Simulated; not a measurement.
Consider the energy change from cell B to cell A (net 1 H taken out, other atoms rearranged, in a slab cell with eight atoms a plane). Reaction: cell B → cell A + 1/2 H2 (gas). The sign is products less reactants.

Cell A: a slab of Al2O3 (corundum, R-3c) cut along (0001), 89 atoms, hexagonal cell of 9.56 Å (79.1 Å²), symmetry P1 within 0.02 Å, 8.0 Å thick under 17 Å of vacuum, in-plane vectors held at the crystal's; planes from bottom to top: Al4O12 | Al8 | O12 | Al8 | O12 | Al8 | H7O12 | H5O; added, foreign or displaced atoms, above the top plane and within the planes: four times Al bound to 3 O at 1.70 Å; two times H bound to 1 O at 0.98 Å; nine times H bound to 1 O at 0.97 Å; OH bound through O to 1 O at 1.47 Å; spin state with PBE: run without spin, k-point mesh 3×3×1.
```yaml
crystal:
  lattice:
    - [9.55957, 0.00000, 0.00000]
    - [-4.77978, 8.27883, 0.00000]
    - [0.00000, 0.00000, 25.32367]
  atoms:
    - { symbol: Al, position: [0.16709, 0.33932, 0.57433] }
    - { symbol: Al, position: [0.16161, 0.33202, 0.34651] }
    - { symbol: Al, position: [0.99507, 0.99888, 0.38517] }
    - { symbol: Al, position: [0.16155, 0.33225, 0.47110] }
    - { symbol: Al, position: [0.99455, 0.99863, 0.48870] }
    - { symbol: Al, position: [0.32834, 0.16549, 0.39583] }
    - { symbol: Al, position: [0.32474, 0.16329, 0.55763] }
    - { symbol: O, position: [0.47660, 0.16064, 0.60710] }
    - { symbol: O, position: [0.31580, 0.30517, 0.60745] }
    - { symbol: O, position: [0.14947, 0.99119, 0.60692] }
    - { symbol: O, position: [0.16682, 0.15727, 0.35032] }
    - { symbol: O, position: [0.33631, 0.01182, 0.35021] }
    - { symbol: O, position: [0.48192, 0.32707, 0.35020] }
    - { symbol: O, position: [0.00912, 0.33529, 0.52341] }
    - { symbol: O, position: [0.15003, 0.99790, 0.43583] }
    - { symbol: O, position: [0.16031, 0.17654, 0.52252] }
    - { symbol: O, position: [0.99583, 0.15540, 0.43580] }
    - { symbol: O, position: [0.31895, 0.48809, 0.52299] }
    - { symbol: O, position: [0.33879, 0.34342, 0.43579] }
    - { symbol: Al, position: [0.15920, 0.82430, 0.57138] }
    - { symbol: Al, position: [0.16171, 0.83214, 0.34535] }
    - { symbol: Al, position: [0.99512, 0.49872, 0.38524] }
    - { symbol: Al, position: [0.16212, 0.83184, 0.46974] }
    - { symbol: Al, position: [0.99520, 0.49886, 0.48890] }
    - { symbol: Al, position: [0.32856, 0.66542, 0.39581] }
    - { symbol: Al, position: [0.33729, 0.66974, 0.56029] }
    - { symbol: O, position: [0.49808, 0.68632, 0.60891] }
    - { symbol: O, position: [0.32759, 0.82825, 0.60570] }
    - { symbol: O, position: [0.19239, 0.51564, 0.60913] }
    - { symbol: O, position: [0.16664, 0.65751, 0.35036] }
    - { symbol: O, position: [0.33642, 0.51194, 0.35018] }
    - { symbol: O, position: [0.48174, 0.82711, 0.35003] }
    - { symbol: O, position: [0.00599, 0.82979, 0.52324] }
    - { symbol: O, position: [0.15078, 0.49829, 0.43586] }
    - { symbol: O, position: [0.16272, 0.67697, 0.52269] }
    - { symbol: O, position: [0.99527, 0.65447, 0.43598] }
    - { symbol: O, position: [0.31302, 0.98453, 0.52221] }
    - { symbol: O, position: [0.33958, 0.84331, 0.43571] }
    - { symbol: Al, position: [0.65231, 0.32222, 0.57258] }
    - { symbol: Al, position: [0.66182, 0.33240, 0.34574] }
    - { symbol: Al, position: [0.49520, 0.99882, 0.38497] }
    - { symbol: Al, position: [0.66202, 0.33184, 0.47029] }
    - { symbol: Al, position: [0.49568, 0.99898, 0.48861] }
    - { symbol: Al, position: [0.82857, 0.16555, 0.39591] }
    - { symbol: Al, position: [0.83326, 0.17119, 0.56103] }
    - { symbol: O, position: [0.99336, 0.18717, 0.60987] }
    - { symbol: O, position: [0.81267, 0.31781, 0.60907] }
    - { symbol: O, position: [0.67861, 0.01236, 0.60713] }
    - { symbol: O, position: [0.66691, 0.15775, 0.35023] }
    - { symbol: O, position: [0.83664, 0.01196, 0.35027] }
    - { symbol: O, position: [0.98184, 0.32716, 0.35030] }
    - { symbol: O, position: [0.50623, 0.33089, 0.52221] }
    - { symbol: O, position: [0.65098, 0.99838, 0.43548] }
    - { symbol: O, position: [0.66193, 0.17723, 0.52232] }
    - { symbol: O, position: [0.49525, 0.15437, 0.43574] }
    - { symbol: O, position: [0.81474, 0.48623, 0.52289] }
    - { symbol: O, position: [0.83954, 0.34365, 0.43594] }
    - { symbol: Al, position: [0.66968, 0.83997, 0.57352] }
    - { symbol: Al, position: [0.66168, 0.83231, 0.34615] }
    - { symbol: Al, position: [0.49508, 0.49892, 0.38496] }
    - { symbol: Al, position: [0.66161, 0.83249, 0.47070] }
    - { symbol: Al, position: [0.49501, 0.49890, 0.48836] }
    - { symbol: Al, position: [0.82829, 0.66544, 0.39584] }
    - { symbol: Al, position: [0.82226, 0.66077, 0.55807] }
    - { symbol: O, position: [0.98703, 0.65819, 0.60885] }
    - { symbol: O, position: [0.82104, 0.80872, 0.60838] }
    - { symbol: O, position: [0.65651, 0.49632, 0.60728] }
    - { symbol: O, position: [0.66701, 0.65763, 0.35023] }
    - { symbol: O, position: [0.83663, 0.51201, 0.35032] }
    - { symbol: O, position: [0.98205, 0.82706, 0.35034] }
    - { symbol: O, position: [0.51074, 0.83534, 0.52245] }
    - { symbol: O, position: [0.65042, 0.49790, 0.43562] }
    - { symbol: O, position: [0.66157, 0.67743, 0.52207] }
    - { symbol: O, position: [0.49591, 0.65515, 0.43556] }
    - { symbol: O, position: [0.81887, 0.98898, 0.52308] }
    - { symbol: O, position: [0.83936, 0.84360, 0.43596] }
    - { symbol: H, position: [0.48115, 0.05998, 0.60736] }
    - { symbol: H, position: [0.42509, 0.38619, 0.61707] }
    - { symbol: H, position: [0.51492, 0.59549, 0.61432] }
    - { symbol: H, position: [0.32101, 0.79177, 0.64168] }
    - { symbol: H, position: [0.10258, 0.53095, 0.61800] }
    - { symbol: H, position: [0.01582, 0.10295, 0.62026] }
    - { symbol: H, position: [0.89799, 0.43022, 0.61150] }
    - { symbol: H, position: [0.72309, 0.03962, 0.64239] }
    - { symbol: H, position: [0.97556, 0.70033, 0.64249] }
    - { symbol: H, position: [0.93360, 0.89632, 0.61001] }
    - { symbol: H, position: [0.70116, 0.51588, 0.64259] }
    - { symbol: O, position: [0.19892, 0.00273, 0.66254] }
    - { symbol: H, position: [0.31401, 0.08712, 0.65845] }
```

Cell B: a slab of Al2O3 (corundum, R-3c) cut along (0001), 90 atoms, hexagonal cell of 9.56 Å (79.1 Å²), symmetry P1 within 0.02 Å, 9.7 Å thick under 17 Å of vacuum, in-plane vectors held at the crystal's; planes from bottom to top: Al4O12 | Al8 | O12 | Al8 | O12 | Al8 | H5O12 | H6 | H | O | H, its two faces unlike (dipole correction applied); added, foreign or displaced atoms, above the top plane and within the planes: four times Al bound to 3 O at 1.70 Å; four times H bound to 1 O at 0.98 Å; seven times H bound to 1 O at 0.97 Å; H2O with no bond to the solid, its nearest contact H···O 1.71 Å; spin state with PBE: net moment 1.0 μB a cell, k-point mesh 3×3×1.
```xyz
90
Lattice="9.5596 0.0000 0.0000 -4.7798 8.2788 0.0000 0.0000 0.0000 26.3443" Properties=species:S:1:pos:R:3 pbc="T T T"
Al    -0.0488     2.8303    14.5084
Al    -0.0050     2.8108     8.7492
Al    -0.0031     0.0521     9.7300
Al    -0.0082     2.8137    11.8989
Al    -0.0184     0.0516    12.3531
Al     2.3849     1.4321     9.9999
Al     2.3408     1.4249    14.1129
O      3.7880     1.4082    15.3823
O      1.5813     2.7357    15.3219
O      1.6940     0.0880    15.3558
O      0.8791     1.3634     8.8455
O      3.1951     0.1597     8.8414
O      3.0796     2.7712     8.8461
O     -1.5041     2.8205    13.2273
O      1.4806     0.0449    11.0117
O      0.7150     1.5272    13.2001
O     -0.7487     1.3466    11.0108
O      0.7351     4.0824    13.2136
O      1.6339     2.9029    11.0115
Al    -2.3641     6.9378    14.4499
Al    -2.3956     6.9507     8.7238
Al    -2.3939     4.1897     9.7350
Al    -2.3819     6.9556    11.8726
Al    -2.4025     4.1939    12.3613
Al    -0.0030     5.5701    10.0010
Al     0.0414     5.5748    14.1546
O      1.5060     5.6507    15.3809
O     -0.7684     6.9095    15.3357
O     -0.6766     4.2963    15.3907
O     -1.5144     5.5043     8.8506
O      0.8060     4.3002     8.8498
O      0.6910     6.9073     8.8398
O     -3.8704     6.9498    13.2388
O     -0.9093     4.1873    11.0158
O     -1.6461     5.6737    13.2121
O     -3.1388     5.4855    11.0241
O     -1.6594     8.2205    13.1830
O     -0.7461     7.0421    11.0017
Al     4.7075     2.7516    14.4894
Al     4.7747     2.8119     8.7440
Al     4.7761     0.0517     9.7211
Al     4.7738     2.8107    11.8931
Al     4.7799     0.0473    12.3454
Al     7.1646     1.4318    10.0018
Al     7.1473     1.4430    14.1694
O      8.6352     1.5027    15.3912
O      6.2668     2.6318    15.4203
O      6.4292     0.1108    15.3453
O      5.6603     1.3655     8.8422
O      7.9774     0.1578     8.8490
O      7.8594     2.7700     8.8492
O      3.2864     2.8038    13.2109
O      6.2644     0.0473    11.0068
O      5.4965     1.5245    13.2127
O      4.0351     1.3439    11.0045
O      5.5046     4.0892    13.2247
O      6.4137     2.9051    11.0169
Al     2.3833     6.9563    14.4891
Al     2.3853     6.9496     8.7336
Al     2.3849     4.1903     9.7344
Al     2.3865     6.9531    11.8950
Al     2.3842     4.1950    12.3597
Al     4.7743     5.5704    10.0049
Al     4.7756     5.5502    14.1559
O      6.3561     5.5490    15.3877
O      4.0235     6.8935    15.3335
O      4.0400     4.2280    15.3642
O      3.2690     5.5043     8.8523
O      5.5865     4.3004     8.8542
O      5.4707     6.9074     8.8482
O      0.9174     6.9548    13.2040
O      3.8727     4.1850    11.0157
O      3.1426     5.6721    13.2157
O      1.6470     5.4829    11.0163
O      3.1172     8.2317    13.2107
O      4.0324     7.0441    11.0199
H      4.2706     0.5508    15.4285
H      1.6079     2.3586    16.2107
H     -3.5910     7.7799    16.8804
H      1.9700     4.7924    15.4548
H     -0.6521     6.5276    16.2165
H     -1.6238     4.5066    15.4658
H     -0.4508     0.6488    15.4028
H      6.5787     3.5414    15.5461
H      1.9655     8.6499    16.2212
H     -3.4300     5.8675    16.2892
H      4.0659     6.7355    16.2891
H      4.3265     4.2830    16.2846
O     -3.9193     7.1289    17.5703
H      1.2808    -0.9083    18.4077
```

Reference: an isolated H2 molecule (singlet) in a box of 11 × 11 × 13 Å.

All numbers come from an electronic-structure code, plane waves with PAW, the program's default PAW set, cutoff 420 eV, 500 eV for r2SCAN. The structures are at rest with PBE+D3(BJ), within the held lattices; other levels are single points on them. HSE06 runs on coarser k-point meshes, mended by the PBE difference between the two meshes. Neutral cells; Fermi-Dirac smearing of at most 0.05 eV in the solids, energies taken to zero width. The lattices are those relaxed with PBE+D3(BJ), so at other levels the solids can be strained, which adds to the spread. Larger cells are relaxed from a start prepared with the learned potential CHGNet, on a coarser mesh till forces fall under 0.03 eV/Å, which some starts already meet. A dispersion term (D3(BJ), or D4 for r2SCAN) was computed beside these levels and is taken off wherever the name lacks it. The PAW files were made for PBE and serve at the other functionals too. Space groups of crystals are read within 0.01 Å. Nuclei at rest; no vibrational terms. Cells are local rest points, mostly with their start's symmetry. No search over spin orders was made beyond those shown. No correction for cell size.

Predict the value from r2SCAN.

1.40 eV, for cell B → cell A + 1/2 H2 (gas).

List the value at the remaining levels and say how far they part.


```tsv
Level	value (eV)	less r2SCAN
PBE	1.34	-0.06
PBE+D3(BJ)	1.30	-0.10
r2SCAN+D4	1.39	-0.01
HSE06	1.33	-0.07
```

The levels shown span 0.10 eV, from PBE+D3(BJ) (1.30) to r2SCAN (1.40).
